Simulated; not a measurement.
## AlAs, response to strain

Consider AlAs in the zinc blende structure (space group F-43m, No. 216; a = 5.7281 Å). Axes: x, y, z lie along the cube axes.

Strains are applied to the cell and any free atomic positions relax; under stress the whole cell relaxes.

Levels (PAW, earlier PAW set): PBE (420 eV, spin-orbit coupling left out); PBEsol (420 eV, without spin-orbit coupling).

The base cell above is that of PBE; each level relaxes its own structures.

| case | smallest direct gap, PBE | smallest direct gap, PBEsol |
|---|---|---|
| uniaxial strain ε_xx = −2.15 % | 1.88 eV | 2.01 eV |
| tensor shear ε_yz = +2.10 % | 1.56 eV | 1.67 eV |
| uniaxial stress, 0.5 GPa compression along z | 1.77 eV | 1.90 eV |
| strain tensor (xx, yy, zz, yz, xz, xy) = (−0.01, +1.53, −0.81, +0.09, −1.30, +1.26) % | 1.53 eV | 1.65 eV |
| uniaxial stress, 2 GPa compression along x | 1.73 eV | 1.85 eV |

PBE lies below PBEsol in every row, by 0.11 eV to 0.13 eV. They put the cases in the same order.

Beyond what the load breaks, stability against distortions was not tested.
